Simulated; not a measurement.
## Convergence test for the (100) slab of Pb (cut from a parent of space group no. 225; 4 atoms in the cell)

```
Pb
1.0
    3.46884     0.00000     0.00000
   -3.46884     3.46884     0.00000
    0.00000     0.00000    23.48430
Pb
4
Direct
  0.00000   0.00000   0.44689
  0.00000   0.50000   0.34065
  0.00000   0.00000   0.65935
  0.00000   0.50000   0.55311
```

Method: PBE (plane waves, PAW).

The starting cell comes from a database of computed structures (which also holds hypothetical and non-ambient phases and stackings), without a prior relaxation at this level. The slab is cut from that crystal, and its faces are unrelaxed. Its lattice was rescaled in the plane by a random factor within 2.5 % of one.

Held fixed: kpoints.mp_grid.grid = 11 11 1; hamiltonian.xc = pbe; hamiltonian.pseudopotentials = {kind: paw} (the program's default PAW files); scf.occupations.method = cold; scf.occupations.width = 0.05 eV; efield.axis = 3; efield.dipole_correction = true.

ΔF is the free energy per atom less that of the last row (840 eV).

```tsv
basis.ecutwfc	ΔF (meV/atom)	largest force (eV/Å)	plane waves	iterations
170 eV	16910.7	0.670	1445	9
210 eV	3560.4	0.555	1911	9
250 eV	637.0	0.526	2529	7
295 eV	59.8	0.528	3213	7
335 eV	4.7	0.529	3991	6
380 eV	1.34	0.529	4811	6
420 eV	0.78	0.529	5459	7
485 eV	0.19	0.529	6869	7
545 eV	0.13	0.529	8201	7
630 eV	0.05	0.529	10113	7
735 eV	0.02	0.529	12839	7
840 eV	0.00	0.529	15651	7
```

Energy within 1 meV/atom of the last row: from basis.ecutwfc = 420 eV on; the one before it is off by 1.3 meV/atom.

Largest force within 0.02 eV/Å of the last row: from basis.ecutwfc = 250 eV on; the one before it is off by 0.026 eV/Å. The value it settles on is 0.529 eV/Å at this level of theory and with the other settings as held.

Keys are those of the program.
